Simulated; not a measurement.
CsSnBr3: response to strain

The reference is CsSnBr3 in the cubic perovskite structure (space group Pm-3m, No. 221; a = 5.8964 Å). Axes: x, y, z lie along the cube axes.

Strains are applied to the cell and any free atomic positions relax; under biaxial strain the out-of-plane vector relaxes too; under stress the whole cell relaxes.

Levels (PAW): PBE (420 eV, no SOC); PBEsol (420 eV, spin-orbit coupling left out).

The base cell above is that of PBE; each level relaxes its own structures.

Notes on the quantities. energy relative to the base: free energy F.

```tsv
case	energy relative to the base, PBE	energy relative to the base, PBEsol
biaxial strain −3.18 %, plane normal [110], relaxed out of plane	+9.1 meV/atom	___
biaxial strain +1.87 %, plane normal [110], relaxed out of plane	+2.7 meV/atom	+2.8 meV/atom
isotropic strain −4.54 %	+54 meV/atom	___
uniaxial strain ε_xx = −1.06 %	+0.7 meV/atom	+0.7 meV/atom
uniaxial strain ε_xx = +3.76 %	+6.7 meV/atom	___
tensor shear ε_xz = +1.52 %	+0.6 meV/atom	+0.5 meV/atom
uniaxial stress, 2 GPa compression along x	+9.3 meV/atom	+7.5 meV/atom
tensor shear ε_yz = +3.89 %	+4.0 meV/atom	___
```

Problem. Some entries are withheld; estimate them.

Solution. 
- biaxial strain −3.18 %, plane normal [110], relaxed out of plane, energy relative to the base, PBEsol: +9.4 meV/atom
- isotropic strain −4.54 %, energy relative to the base, PBEsol: +58 meV/atom
- uniaxial strain ε_xx = +3.76 %, energy relative to the base, PBEsol: +7.7 meV/atom
- tensor shear ε_yz = +3.89 %, energy relative to the base, PBEsol: +3.6 meV/atom

The two levels differ by at most about 4.2 meV/atom. They disagree on the order of uniaxial stress, 2 GPa compression along x and biaxial strain −3.18 %, plane normal [110], relaxed out of plane and of 1 more pair.

A case with no gap was solved on a k-mesh chosen for an insulator, which is coarse for it. Beyond what the load breaks, stability against distortions was not tested. The final runs are not spin-polarised. Many cubic perovskites are stable only at high temperature; tilts and polar distortions were not tested.
